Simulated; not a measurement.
Base system: TiS2 in the CdI2 type structure (space group P-3m1, No. 164; a = 3.298 Å, c = 5.340 Å; layered, stacked along the Cartesian z axis).

Computed with PBEsol-D3(BJ), without spin-orbit coupling.

Before the change:

- Lattice parameter a: 3.298 Å

The change: cell and atoms relaxed at a pressure of 15 GPa.

Question: Estimate the effect on the lattice parameter a.

Answer: The lattice parameter a drops by 0.168 Å, from 3.298 Å to 3.130 Å.

Load acts through the strain it causes; cell and atoms are relaxed under it. Whether these cells are dynamically stable was not tested. No other phases were tried under pressure. All final runs are without spin polarisation.
